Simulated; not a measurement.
Base system: Ti3Al (space group P6_3/mmc, No. 194).

```xyz
8
Lattice="5.7553 0.0000 0.0000 -2.8777 4.9842 0.0000 0.0000 0.0000 4.6546" Properties=species:S:1:pos:R:3 pbc="T T T"
Ti     2.8777     3.2921     1.1636
Ti    -1.4122     4.1382     3.4909
Ti     1.4655     0.8461     1.1636
Ti     0.0000     1.6922     3.4909
Ti     4.2898     0.8461     1.1636
Ti     1.4122     4.1382     3.4909
Al     0.0000     3.3228     1.1636
Al     2.8777     1.6614     3.4909
```

Cartesian axes are those of the cell as printed.

Calculations: PBE, no SOC, earlier PAW set.

Strains are applied to the cell and any free atomic positions relax; under biaxial strain the out-of-plane vector relaxes too.

One change was made to it. Results:

```csv
quantity,base,after
"pressure (mean of the normal stresses, compression positive)",0.0 GPa,8.0 GPa
energy relative to the base (free energy F),0 meV/atom,+47 meV/atom
shortest interatomic distance,2.824 Å,2.709 Å
```

**Question.** Which of these changes matches the shifts?
A. biaxial strain −1.30 %, plane normal [001], relaxed out of plane
B. isotropic strain +0.49 %
C. uniaxial strain ε_yy = −1.37 %
D. biaxial strain −1.35 %, plane normal [001], relaxed out of plane
E. biaxial strain −4.07 %, plane normal [001], relaxed out of plane

**Answer.** E, biaxial strain −4.07 %, plane normal [001], relaxed out of plane. For comparison, the energy relative to the base in the other runs: isotropic strain +0.49 % gives +1.3 meV/atom; biaxial strain −1.35 %, plane normal [001], relaxed out of plane gives +4.7 meV/atom; uniaxial strain ε_yy = −1.37 % gives +1.9 meV/atom; biaxial strain −1.30 %, plane normal [001], relaxed out of plane gives +4.4 meV/atom.

Stability against distortions was not tested. The final runs are not spin-polarised.
